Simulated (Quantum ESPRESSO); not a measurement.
Checking a run of Quantum ESPRESSO on Mg in the double-hcp stacking (ABAC; P6_3/mmc, 4 atoms in the cell), not its ordinary hcp structure. The aim is a self-consistent single point with DFT, PBE, plane waves, SSSP 1.1.2 efficiency (PBE) pseudopotentials.

Cell that was meant: a = 3.1784 Å, b = 3.1784 Å, c = 10.3240 Å, α = 90.00°, β = 90.00°, γ = 120.00°.

Part of the input:

```fortran
ATOMIC_SPECIES
Mg    24.3050  Mg.pbe-n-kjpaw_psl.0.3.0.UPF
CELL_PARAMETERS {bohr}
   6.0063395296     0.0000000000     0.0000000000
  -3.0031697648     5.2016431231     0.0000000000
   0.0000000000     0.0000000000    19.5095684154
ATOMIC_POSITIONS {crystal}
Mg    0.0000000000    0.0000000000    0.0000000000
Mg    0.0000000000    0.0000000000    0.5000000000
Mg    0.3330000000    0.6670000000    0.2500000000
Mg    0.6670000000    0.3330000000    0.7500000000
K_POINTS {automatic}
10 10 3  0 0 0
```

Log, with long lists cut:

```
     file Mg.pbe-n-kjpaw_psl.0.3.0.UPF: wavefunction(s)  3S renormalized
     Message from routine setup:
   [... lines left out ...]
        k(    1) = (   0.0000000   0.0000000   0.0000000), wk =   0.0066667
        k(    2) = (   0.0000000   0.0000000   0.1026221), wk =   0.0133333
        k(    3) = (   0.0000000   0.1154700   0.0000000), wk =   0.0266667
   [... 59 lines left out ...]

     Dense  grid:    48067 G-vectors     FFT dimensions: (  32,  32, 108)

     Smooth grid:    17065 G-vectors     FFT dimensions: (  24,  24,  80)

     Initial potential from superposition of free atoms

     starting charge       7.9963, renormalised to       8.0000
     Self-consistent Calculation

     iteration #  1     ecut=    35.00 Ry     beta= 0.40

     Threshold (ethr) on eigenvalues was too large:
     Diagonalizing with lowered threshold

     total energy              =    -134.46783799 Ry
     estimated scf accuracy    <       0.01314154 Ry

     iteration #  2     ecut=    35.00 Ry     beta= 0.40

     total energy              =    -134.46792212 Ry
     estimated scf accuracy    <       0.00477095 Ry

     iteration #  3     ecut=    35.00 Ry     beta= 0.40

     total energy              =    -134.46802836 Ry
     estimated scf accuracy    <       0.00000274 Ry

   [... 5 blocks of this kind left out ...]

     iteration #  9     ecut=    35.00 Ry     beta= 0.40

     total energy              =    -134.46852624 Ry
     estimated scf accuracy    <          2.0E-10 Ry

     iteration # 10     ecut=    35.00 Ry     beta= 0.40
     End of self-consistent calculation

     the Fermi energy is     3.7835 ev

!    total energy              =    -134.46852624 Ry
     estimated scf accuracy    <          1.4E-11 Ry
     smearing contrib. (-TS)   =      -0.00450919 Ry
     internal energy E=F+TS    =    -134.46401706 Ry

     convergence has been achieved in  10 iterations

     Forces acting on atoms (cartesian axes, Ry/au):

     atom    1 type  1   force =     0.00000000    0.00000000    0.00000000
     atom    2 type  1   force =    -0.00000000   -0.00000000    0.00000000
     atom    3 type  1   force =     0.00004137   -0.00002389    0.00000000
     atom    4 type  1   force =    -0.00004137    0.00002389    0.00000000

     Total force =     0.000068     Total SCF correction =     0.000000

          total   stress  (Ry/bohr**3)                   (kbar)     P=        6.96
   0.00003351  -0.00000031   0.00000000            4.93       -0.05        0.00
  -0.00000031   0.00003315   0.00000000           -0.05        4.88        0.00
   0.00000000   0.00000000   0.00007517            0.00        0.00       11.06

   JOB DONE.
```

Is this run sound? If not, what is wrong?

The compared values hardly moved, but the rounded positions lower the symmetry: the program finds 8 symmetry operations instead of 24 and works with 62 k-points instead of 28. The input holds a symmetry setting or precision that does not fit the structure (positions typed to 3 decimals), which can do harm: the symmetry that a program finds or is told must be the symmetry of the typed structure; rounding, a loose tolerance or a wrong group changes the k-points, forces and stress that it works with. The run converged in 10 iterations, and against the sound input the free energy stays essentially unchanged (within 1 meV/atom), the pressure stays at 0.70 GPa and the largest force moves little (0.000 to 0.001 eV/Å). The full log also holds messages that some eigenvalues in c_bands were not converged, but such messages come with the sound input too and don't point to this fault.

An input that runs soundly differs in these lines (not the only fix; some lines may just follow from the change or write a value another way):
```diff
-   6.0063395296     0.0000000000     0.0000000000
-  -3.0031697648     5.2016431231     0.0000000000
+   6.0063398222     0.0000000000     0.0000000000
+  -3.0031699111     5.2016428697     0.0000000000
-Mg    0.3330000000    0.6670000000    0.2500000000
-Mg    0.6670000000    0.3330000000    0.7500000000
+Mg    0.3333333333    0.6666666667    0.2500000000
+Mg    0.6666666667    0.3333333333    0.7500000000
```

With that input, the run converged in 10 iterations: free energy E − TS -1829.5375 eV; Fermi level (on the code's own zero) 3.78 eV; pressure 0.70 GPa (DFT, PBE, plane waves, SSSP 1.1.2 efficiency (PBE) pseudopotentials).

On the sound input: the starting cell comes from a database of computed structures (which also holds hypothetical and non-ambient phases and stackings), without a prior relaxation at this level. Its lattice was rescaled by a random factor within 2.5 % of one.
